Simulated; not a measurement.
For PdSb (model structure, started from the CsCl type, Pm-3m, No. 221, 2 atoms in the cell), LDA (plane waves, PAW) gives:

| Quantity | Result |
|---|---|
| lattice constant a | 3.331 Å |
| cohesive energy | 4.61 eV/atom |

What does r²SCAN+rVV10 (PAW) give for the same quantities?


- lattice constant a: 3.375 Å (increases by 1.3 %)
- cohesive energy: 3.82 eV/atom (drops by 0.79 eV/atom)

Changes are worked out from the printed values.

Unless a cell is named, each level is at its own relaxed cell (LDA 18.48, r²SCAN+rVV10 19.21 Å³/atom).

Levels without +SOC leave out spin–orbit coupling, which shifts energies and cells of such heavy elements.

The crystal itself was run without spin with LDA, r²SCAN+rVV10; a magnetic state was not tried in these runs.

The program's density-functional and Hartree–Fock values are scalar-relativistic unless marked +SOC, with PAW data made under PBE.

A model structure was made by putting elements into a prototype or built by hand; it is no filed structure, need not be a known phase, and can be a saddle point held by its symmetry.
